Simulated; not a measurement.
**How far to go with the k-point mesh: InTe (Fm-3m, 2 atoms in the cell)**

```xyz
2
Lattice="0.0000 3.1042 3.1042 3.1042 0.0000 3.1042 3.1042 3.1042 0.0000" Properties=species:S:1:pos:R:3 pbc="T T T"
In     0.0000     0.0000     0.0000
Te     3.1042     3.1042     3.1042
```

Method: LDA (PW92), default PAW files made with PBE (plane waves).

Base settings: basis.ecutwfc = 420 eV; kpoints.mp_grid.grid = 9 9 9; hamiltonian.xc = lda; hamiltonian.pseudopotentials = {kind: paw} (the program's default PAW files); scf.occupations.method = fermi_dirac; scf.occupations.width = 0.1 eV.

The second cell is the first with its lattice scaled by 0.98.

Only quantities that move along the ladder and can be compared are tabulated.

The count of work is k-points × plane waves × bands × iterations; it is no time. 

The starting cell comes from a database of computed structures (which also holds hypothetical and non-ambient phases and stackings), without a prior relaxation at this level. Its lattice was rescaled by up to half a per cent. The program's pressure includes its estimate of the finite-basis (Pulay) stress.

| kpoints.mp_grid.grid | free energy less the last step's (meV/atom) | energy of the compressed cell less the first (meV/atom) | pressure (GPa) | count of work / last |
|---|---|---|---|---|
| 2 2 2 | 307.23 | 54.89 | 2.96 | 0.0047 |
| 3 3 3 | 34.88 | -8.17 | -2.16 | 0.0062 |
| 4 4 4 | -29.32 | -16.28 | -2.82 | 0.011 |
| 5 5 5 | 26.59 | -12.85 | -2.43 | 0.013 |
| 6 6 6 | 19.13 | -11.31 | -2.31 | 0.025 |
| 7 7 7 | 15.95 | -9.36 | -2.20 | 0.027 |
| 8 8 8 | 4.57 | -10.44 | -2.30 | 0.039 |
| 9 9 9 | 1.43 | -10.75 | -2.32 | 0.047 |
| 10 10 10 | -2.90 | -12.05 | -2.43 | 0.062 |
| 11 11 11 | -2.83 | -12.12 | -2.44 | 0.074 |
| 12 12 12 | -1.00 | -12.15 | -2.43 | 0.096 |
| 13 13 13 | 0.12 | -11.82 | -2.41 | 0.11 |
| 16 16 16 | 0.48 | -11.54 | -2.38 | 0.19 |
| 18 18 18 | -0.33 | -11.67 | -2.40 | 0.26 |
| 20 20 20 | -0.17 | -11.79 | -2.41 | 0.34 |
| 22 22 22 | 0.10 | -11.70 | -2.40 | 0.44 |
| 24 24 24 | 0.05 | -11.65 | -2.40 | 0.55 |
| 27 27 27 | -0.06 | -11.72 | -2.40 | 0.74 |
| 30 30 30 | 0.00 | -11.70 | -2.40 | 1.0 |

Coarsest kpoints.mp_grid.grid that holds the free energy within 5 meV/atom of the last step, with all finer ones: 8 8 8, at 0.039 of the last step's count of work; the step before is off by 16 meV/atom.

Coarsest kpoints.mp_grid.grid that holds the energy of the compressed cell less the first within 0.5 meV/atom of the last step, with all finer ones: 10 10 10, at 0.062 of the last step's count of work; the step before is off by 0.95 meV/atom.

Coarsest kpoints.mp_grid.grid that holds the pressure within 0.5 GPa of the last step, with all finer ones: 3 3 3, at 0.0062 of the last step's count of work; the step before is off by 5.4 GPa.

The energy difference between the two cells stays within 1 meV/atom of the last step's from 9 9 9 on, the total only from 13 13 13 on: much of the error is common to both cells and cancels.

Two neighbours can agree and both be off: 10 10 10 and 11 11 11 differ by 0.08 meV/atom in the free energy, yet lie about 2.8 meV/atom from the last step.

Keys are those of the program.
